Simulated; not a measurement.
# RuO2, pressure series

Consider RuO₂ in the rutile structure (space group P4_2/mnm, No. 136).

```
CELL_PARAMETERS angstrom
      4.52339     0.00000     0.00000
      0.00000     4.52339     0.00000
      0.00000     0.00000     3.11902
ATOMIC_POSITIONS crystal
  Ru 0.50000 0.50000 0.50000
  Ru 0.00000 0.00000 0.00000
  O  0.80567 0.80567 0.50000
  O  0.30567 0.69433 0.00000
  O  0.69433 0.30567 0.00000
  O  0.19433 0.19433 0.50000
```

Cell and atoms are relaxed at each pressure.

All numbers come from plane-wave PAW DFT at the PBE level (unnamed code 420 eV), no SOC.

| variant | volume per atom | c/a ratio |
|---|---|---|
| base | 10.64 Å³ | 0.690 |
| pressure −2 GPa | 10.72 Å³ | 0.688 |
| pressure −1 GPa | 10.68 Å³ | 0.689 |
| pressure 3 GPa | … | 0.691 |
| pressure 7 GPa | … | 0.694 |
| pressure 15 GPa | 10.09 Å³ | 0.698 |
| pressure 30 GPa | 9.67 Å³ | … |
| pressure 50 GPa | 9.22 Å³ | … |
| pressure 75 GPa | 8.77 Å³ | 0.725 |
| pressure 100 GPa | 8.41 Å³ | 0.734 |

Fill in the withheld entries from the trend.


- pressure 3 GPa, volume per atom: 10.51 Å³
- pressure 7 GPa, volume per atom: 10.36 Å³
- pressure 30 GPa, c/a ratio: 0.705
- pressure 50 GPa, c/a ratio: 0.714

Load acts through the strain it causes; cell and atoms are relaxed under it. Whether these cells are dynamically stable was not tested. No other phases were tried under pressure. No Hubbard U is applied. All final runs are without spin polarisation.
